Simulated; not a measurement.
A 64-atom cell of O on the N site in rock-salt TiN, charge 0, off equilibrium (a step of a relaxation). All values below come from PBE, PAW (plane waves to 420 eV). 4×4×4 shifted k-points, no spin polarisation. The relaxation began from host sites. No random moves were made, so the site's symmetry is held.

```
64
Lattice="8.494 0.000 0.000 0.000 8.494 0.000 0.000 0.000 8.494" Properties=species:S:1:pos:R:3 pbc="T T T"
Ti     0.000     0.000    -0.091
Ti     0.000     2.214     2.123
Ti     2.214     0.000     2.123
Ti     2.119     2.119     0.005
O      0.000     0.000     2.123
N      0.000     2.120     0.003
N      2.120     0.000     0.003
N      2.120     2.120     2.123
Ti     0.000     0.000     4.338
Ti     0.000     2.138     6.370
Ti     2.138     0.000     6.370
Ti     2.119     2.119     4.242
N      0.000     0.000     6.370
N      0.000     2.120     4.244
N      2.120     0.000     4.244
N      2.125     2.125     6.370
Ti     0.000     4.247    -0.014
Ti     0.000     6.280     2.123
Ti     2.138     4.247     2.123
Ti     2.119     6.375     0.005
N      0.000     4.247     2.123
N      0.000     6.373     0.003
N      2.125     4.247    -0.002
N      2.120     6.373     2.123
Ti     0.000     4.247     4.261
Ti     0.000     6.356     6.370
Ti     2.129     4.247     6.370
Ti     2.119     6.375     4.242
N      0.000     4.247     6.370
N      0.000     6.373     4.244
N      2.125     4.247     4.249
N      2.125     6.369     6.370
Ti     4.247     0.000    -0.014
Ti     4.247     2.138     2.123
Ti     6.280     0.000     2.123
Ti     6.375     2.119     0.005
N      4.247     0.000     2.123
N      4.247     2.125    -0.002
N      6.373     0.000     0.003
N      6.373     2.120     2.123
Ti     4.247     0.000     4.261
Ti     4.247     2.129     6.370
Ti     6.356     0.000     6.370
Ti     6.375     2.119     4.242
N      4.247     0.000     6.370
N      4.247     2.125     4.249
N      6.373     0.000     4.244
N      6.369     2.125     6.370
Ti     4.247     4.247    -0.006
Ti     4.247     6.356     2.123
Ti     6.356     4.247     2.123
Ti     6.375     6.375     0.005
N      4.247     4.247     2.123
N      4.247     6.369    -0.002
N      6.369     4.247    -0.002
N      6.373     6.373     2.123
Ti     4.247     4.247     4.253
Ti     4.247     6.364     6.370
Ti     6.364     4.247     6.370
Ti     6.375     6.375     4.242
N      4.247     4.247     6.370
N      4.247     6.369     4.249
N      6.369     4.247     4.249
N      6.369     6.369     6.370
```

### Question
Which atoms (counted from 1) feel the largest forces, and how much energy is released by the end of this relaxation?

### Answer

```tsv
atom	Fx	Fy	Fz	size (eV/Å)
Ti1	0.00	0.00	-0.20	0.20
Ti2	0.00	0.20	0.00	0.20
Ti3	0.20	0.00	0.00	0.20
Ti9	0.00	0.00	0.20	0.20
Ti18	0.00	-0.20	0.00	0.20
Ti35	-0.20	0.00	0.00	0.20
```
Relaxation lowers the energy by 0.011 eV.
